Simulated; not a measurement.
Data:

```yaml
crystal:
  lattice:
    - [-1.59536, 1.59536, 3.90539]
    - [1.59536, -1.59536, 3.90539]
    - [1.59536, 1.59536, -3.90539]
  atoms:
    - { symbol: Mo, position: [0.00000, 0.00000, 0.00000] }
    - { symbol: Si, position: [0.33470, 0.33470, 0.00000] }
    - { symbol: Si, position: [0.66530, 0.66530, 0.00000] }
```

No spin polarisation.

Computed with PBE, no spin-orbit coupling. k-mesh 25×25×25 (Γ-centred); smearing 0.1 eV (Fermi–Dirac).

Predict the band gap.

Zero.

What pressure does the calculation give?

5.3 GPa.

Predict the space group.

I4/mmm (No. 139).

No symmetry-breaking start was tried, so stability is untested.
